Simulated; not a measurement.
A structure of (Si)6/(Ge)6 zinc blende (001) superlattice on Si +1.0% off equilibrium:

```xyz
24
Lattice="3.9077 0.0000 0.0000 0.0000 3.9077 0.0000 0.0000 0.0000 34.0528" Properties=species:S:1:pos:R:3 pbc="T T T"
Si     0.0000     0.0000     0.0000
Si     1.9539     0.0000     1.3573
Si     1.9539     1.9539     2.7145
Si     0.0000     1.9539     4.0718
Si     0.0000     0.0000     5.4291
Si     1.9539     0.0000     6.7863
Si     1.9539     1.9539     8.1436
Si     0.0000     1.9539     9.5009
Si     0.0000     0.0000    10.8582
Si     1.9539     0.0000    12.2154
Si     1.9539     1.9539    13.5727
Si     0.0000     1.9539    14.9300
Ge     0.0000     0.0000    16.3488
Ge     1.9539     0.0000    17.8293
Ge     1.9539     1.9539    19.3098
Ge     0.0000     1.9539    20.7902
Ge     0.0000     0.0000    22.2707
Ge     1.9539     0.0000    23.7511
Ge     1.9539     1.9539    25.2316
Ge     0.0000     1.9539    26.7121
Ge     0.0000     0.0000    28.1925
Ge     1.9539     0.0000    29.6730
Ge     1.9539     1.9539    31.1534
Ge     0.0000     1.9539    32.6339
```

Method: PBE (plane waves to 420 eV, PAW). Scalar-relativistic, without spin–orbit coupling. Its k-point mesh 8×8×1, Fermi–Dirac width 0.01 eV.

Problem. What forces act on the atoms (eV/Å, in the order given), and what is the pressure?

Solution. 
| atom | Fx | Fy | Fz |
|---|---|---|---|
| Si1 | 0.000 | 0.000 | -0.005 |
| Si2 | 0.000 | 0.000 | -0.048 |
| Si3 | 0.000 | 0.000 | 0.005 |
| Si4 | 0.000 | 0.000 | 0.002 |
| Si5 | 0.000 | 0.000 | 0.000 |
| Si6 | 0.000 | 0.000 | 0.001 |
| Si7 | 0.000 | 0.000 | -0.001 |
| Si8 | 0.000 | 0.000 | 0.000 |
| Si9 | 0.000 | 0.000 | -0.002 |
| Si10 | 0.000 | 0.000 | -0.005 |
| Si11 | 0.000 | 0.000 | 0.048 |
| Si12 | 0.000 | 0.000 | 0.005 |
| Ge13 | 0.000 | 0.000 | -0.054 |
| Ge14 | 0.000 | 0.000 | 0.029 |
| Ge15 | 0.000 | 0.000 | -0.012 |
| Ge16 | 0.000 | 0.000 | -0.004 |
| Ge17 | 0.000 | 0.000 | -0.001 |
| Ge18 | 0.000 | 0.000 | 0.000 |
| Ge19 | 0.000 | 0.000 | 0.000 |
| Ge20 | 0.000 | 0.000 | 0.001 |
| Ge21 | 0.000 | 0.000 | 0.004 |
| Ge22 | 0.000 | 0.000 | 0.012 |
| Ge23 | 0.000 | 0.000 | -0.029 |
| Ge24 | 0.000 | 0.000 | 0.054 |

Pressure: 1.32 GPa.
